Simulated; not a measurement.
A geometry from early in the relaxation of F on the 1x1 (110) surface of bcc Ta, one in a 2x2 cell, started at the site 'hollow Ta-Ta-Ta'.

```yaml
crystal:
  lattice:
    - [5.74873, 0.00000, 0.00000]
    - [-1.91624, 5.41995, 0.00000]
    - [0.00000, 0.00000, 26.50000]
  atoms:
    - { symbol: Ta, position: [0.25000, 0.25000, 0.37116] }
    - { symbol: Ta, position: [0.25000, 0.75000, 0.37116] }
    - { symbol: Ta, position: [0.75000, 0.25000, 0.37116] }
    - { symbol: Ta, position: [0.75000, 0.75000, 0.37116] }
    - { symbol: Ta, position: [0.00000, 0.00000, 0.45545] }
    - { symbol: Ta, position: [0.00000, 0.50000, 0.45545] }
    - { symbol: Ta, position: [0.50000, 0.00000, 0.45545] }
    - { symbol: Ta, position: [0.50000, 0.50000, 0.45545] }
    - { symbol: Ta, position: [0.25075, 0.24925, 0.54584] }
    - { symbol: Ta, position: [0.24704, 0.74910, 0.54427] }
    - { symbol: Ta, position: [0.75090, 0.25296, 0.54427] }
    - { symbol: Ta, position: [0.74916, 0.75084, 0.54403] }
    - { symbol: Ta, position: [0.99322, 0.99217, 0.63133] }
    - { symbol: Ta, position: [0.99075, 0.50925, 0.62969] }
    - { symbol: Ta, position: [0.50275, 0.99725, 0.62574] }
    - { symbol: Ta, position: [0.50783, 0.50678, 0.63133] }
    - { symbol: F, position: [0.18239, 0.31761, 0.68332] }
```

Set-up: 17 atoms, 6.8 Å thick at the start under the adsorbate (thin: gaps and levels are the slab's own); mesh 5x5x1; 0.1 eV smearing; dipole correction on; one frame; symmetry of the start imposed; no spin, no spin-orbit, no U, no dispersion correction.

### Question
Which of the free atoms feel forces over three tenths of the largest in PBE, and what are they? Held atoms (counted from 1): 1, 2, 3, 4, 5, 6, 7, 8.

### Answer


```csv
atom,Fx (eV/Å),Fy,Fz
Ta13,-0.01,0.23,0.12
Ta16,-0.22,-0.07,0.12
Ta14,0.17,-0.12,0.02
F17,0.01,0.00,-0.20
Ta9,-0.06,0.04,-0.02
```
